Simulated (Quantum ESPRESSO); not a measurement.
A self-consistent single point of HfZrS6 (Pm, 8 atoms in the cell) with Quantum ESPRESSO

Method: LDA (PW92), PseudoDojo standard norm-conserving (LDA) pseudopotentials (plane waves; Quantum ESPRESSO).

Input as run:

```fortran
&control
 calculation = 'scf'
 prefix = 'pwscf'
 outdir = './tmp'
 pseudo_dir = './'
 tprnfor = .true.
 tstress = .true.
/
&system
 ibrav = 0
 nat = 8
 ntyp = 3
 ecutwfc = 70
 occupations = 'smearing'
 smearing = 'fd'
 degauss = 0.0036749
/
&electrons
 conv_thr = 1.0d-10
 mixing_beta = 0.4
/
ATOMIC_SPECIES
Zr    91.2240  Zr.upf
Hf   178.4900  Hf.upf
S     32.0600  S.upf
ATOMIC_POSITIONS angstrom
Zr    0.741515744    0.000000000    5.944646631
Hf    3.321422787    1.812750000    3.189054748
S     1.770047080    1.812750000    7.520850306
S     2.287493289    0.000000000    1.642461439
S    -0.289428662    1.812750000    7.517103315
S     4.355275657    0.000000000    1.642278659
S     0.743316698    1.812750000    4.072065121
S     3.319792340    0.000000000    5.027456390
K_POINTS automatic
4 5 2  0 0 0
CELL_PARAMETERS angstrom
   5.155610000     0.000000000     0.000000000
   0.000000000     3.625500000     0.000000000
  -1.093254000     0.000000000     9.139002000
```

The program printed (abridged):

```
     Message from routine setup:
     using ibrav=0 with symmetry is DISCOURAGED, use correct ibrav instead
     G-vector sticks info
     --------------------
     sticks:   dense  smooth     PW     G-vecs:    dense   smooth      PW
     Sum        1483    1483    417                91213    91213   13753

     bravais-lattice index     =            0
     lattice parameter (alat)  =       9.7427  a.u.
     unit-cell volume          =    1152.7718 (a.u.)^3
     number of atoms/cell      =            8
     number of atomic types    =            3
     number of electrons       =        60.00
     number of Kohn-Sham states=           36
     kinetic-energy cutoff     =      70.0000  Ry
     charge density cutoff     =     280.0000  Ry
     scf convergence threshold =      1.0E-10
     mixing beta               =       0.4000
     number of iterations used =            8  plain     mixing
     Exchange-correlation= SLA  PW   NOGX NOGC
                           (   1   4   0   0   0   0   0)

     crystal axes: (cart. coord. in units of alat)
               a(1) = (   1.000000   0.000000   0.000000 )
               a(2) = (   0.000000   0.703215   0.000000 )
               a(3) = (  -0.212051   0.000000   1.772633 )

     reciprocal axes: (cart. coord. in units 2 pi/alat)
               b(1) = (  1.000000 -0.000000  0.119625 )
               b(2) = (  0.000000  1.422041 -0.000000 )
               b(3) = (  0.000000  0.000000  0.564133 )

     ./Zr.upf
     Pseudo is Norm-conserving + core correction, Zval = 12.0
     Using radial grid of 1584 points,  6 beta functions with:

     ./Hf.upf
     Pseudo is Norm-conserving + core correction, Zval = 12.0
     Using radial grid of 1618 points,  8 beta functions with:

     ./S.upf
     Pseudo is Norm-conserving + core correction, Zval =  6.0
     Using radial grid of 1132 points,  6 beta functions with:

     atomic species   valence    mass     pseudopotential
     Zr               12.00    91.22400     Zr( 1.00)
     Hf               12.00   178.49000     Hf( 1.00)
     S                 6.00    32.06000     S ( 1.00)

      2 Sym. Ops. (no inversion) found

   Cartesian axes

     site n.     atom                  positions (alat units)
         1        Zr     tau(   1) = (   0.1438270   0.0000000   1.1530443  )
         2        Hf     tau(   2) = (   0.6442347   0.3516073   0.6185601  )
         3        S      tau(   3) = (   0.3433245   0.3516073   1.4587702  )
         4        S      tau(   4) = (   0.4436901   0.0000000   0.3185775  )
         5        S      tau(   5) = (  -0.0561386   0.3516073   1.4580434  )
         6        S      tau(   6) = (   0.8447644   0.0000000   0.3185421  )
         7        S      tau(   7) = (   0.1441763   0.3516073   0.7898319  )
         8        S      tau(   8) = (   0.6439184   0.0000000   0.9751429  )

     number of k points=    18  Fermi-Dirac smearing, width (Ry)=  0.0037
                       cart. coord. in units 2pi/alat
        k(    1) = (   0.0000000   0.0000000   0.0000000), wk =   0.0500000
        k(    2) = (   0.0000000   0.0000000  -0.2820664), wk =   0.0500000
        k(    3) = (   0.0000000   0.2844082   0.0000000), wk =   0.1000000
   [... 15 lines left out ...]

     Dense  grid:    91213 G-vectors     FFT dimensions: (  54,  40,  96)

     Initial potential from superposition of free atoms

     starting charge      59.9964, renormalised to      60.0000

     Self-consistent Calculation

     iteration #  1     ecut=    70.00 Ry     beta= 0.40
     Davidson diagonalization with overlap
     ethr =  1.00E-02,  avg # of iterations =  2.8

     Threshold (ethr) on eigenvalues was too large:
     Diagonalizing with lowered threshold

     Davidson diagonalization with overlap
     ethr =  5.17E-04,  avg # of iterations =  2.9

     total energy              =    -347.65238103 Ry
     estimated scf accuracy    <       0.33347255 Ry

     iteration #  2     ecut=    70.00 Ry     beta= 0.40
     Davidson diagonalization with overlap
     ethr =  5.56E-04,  avg # of iterations =  2.5

     total energy              =    -347.69792791 Ry
     estimated scf accuracy    <       0.04267141 Ry

     iteration #  3     ecut=    70.00 Ry     beta= 0.40
     Davidson diagonalization with overlap
     ethr =  7.11E-05,  avg # of iterations =  4.9

     total energy              =    -347.70344218 Ry
     estimated scf accuracy    <       0.02036754 Ry

   [... 10 blocks of this kind left out ...]

     iteration # 14     ecut=    70.00 Ry     beta= 0.40
     Davidson diagonalization with overlap
     ethr =  3.58E-12,  avg # of iterations =  3.6

     total energy              =    -347.70650978 Ry
     estimated scf accuracy    <          2.9E-10 Ry

     iteration # 15     ecut=    70.00 Ry     beta= 0.40
     Davidson diagonalization with overlap
     ethr =  4.90E-13,  avg # of iterations =  2.8

     End of self-consistent calculation

          k = 0.0000 0.0000 0.0000 ( 11369 PWs)   bands (ev):

   -54.7896 -41.5763 -23.5146 -23.4120 -23.3212 -19.7917 -19.6481 -19.5570
    -8.1122  -7.8645  -5.5248  -4.3223  -3.0620  -3.0182   1.1704   1.4536
     2.1816   2.5386   2.5877   3.4120   3.5462   4.5615   4.9545   5.8803
     6.4020   6.4399   6.4664   6.6161   6.7936   6.9203   7.9477   8.5093
    10.3786  10.4407  10.6681  11.3303

          k = 0.0000 0.0000-0.2821 ( 11404 PWs)   bands (ev):

   -54.7896 -41.5763 -23.5146 -23.4120 -23.3212 -19.7917 -19.6481 -19.5570
    -8.0368  -7.9513  -5.5057  -4.3224  -3.0654  -3.0148   1.3186   1.4936
     1.5270   2.5440   3.1998   3.4399   3.5061   4.7573   4.9936   5.4506
     6.2462   6.4849   6.5940   6.6321   6.7488   6.8758   7.8770   8.5963
    10.3544  10.4700  10.5638  11.1288

   [... 16 blocks of this kind left out ...]

     the Fermi energy is     7.4305 ev

!    total energy              =    -347.70650978 Ry
     estimated scf accuracy    <          2.4E-11 Ry
     smearing contrib. (-TS)   =      -0.00000067 Ry
     internal energy E=F+TS    =    -347.70650911 Ry

     The total energy is F=E-TS. E is the sum of the following terms:
     one-electron contribution =    -128.39084891 Ry
     hartree contribution      =      85.96295527 Ry
     xc contribution           =     -86.29531542 Ry
     ewald contribution        =    -218.98330005 Ry

     convergence has been achieved in  15 iterations

     Forces acting on atoms (cartesian axes, Ry/au):

     atom    1 type  1   force =     0.00003801    0.00000000   -0.00008187
     atom    2 type  2   force =     0.00018235    0.00000000   -0.00014730
     atom    3 type  3   force =     0.00475497    0.00000000   -0.00925458
     atom    4 type  3   force =    -0.00485535    0.00000000    0.00995055
     atom    5 type  3   force =    -0.00455571    0.00000000   -0.01009912
     atom    6 type  3   force =     0.00450193    0.00000000    0.01099395
     atom    7 type  3   force =    -0.00020151    0.00000000    0.00212398
     atom    8 type  3   force =     0.00013530    0.00000000   -0.00348561

     Total force =     0.022617     Total SCF correction =     0.000017

          total   stress  (Ry/bohr**3)                   (kbar)     P=      -44.47
  -0.00027898   0.00000000   0.00000136          -41.04        0.00        0.20
   0.00000000  -0.00033626   0.00000000            0.00      -49.47        0.00
   0.00000136   0.00000000  -0.00029164            0.20        0.00      -42.90

   JOB DONE.
```

The run converged in 15 iterations.

The starting cell comes from a database of computed structures (which also holds hypothetical and non-ambient phases and stackings), without a prior relaxation at this level. With a pressure of about -4 GPa the cell is away from its equilibrium volume at this level.

Cost on one core of a shared machine: roughly 90 s.
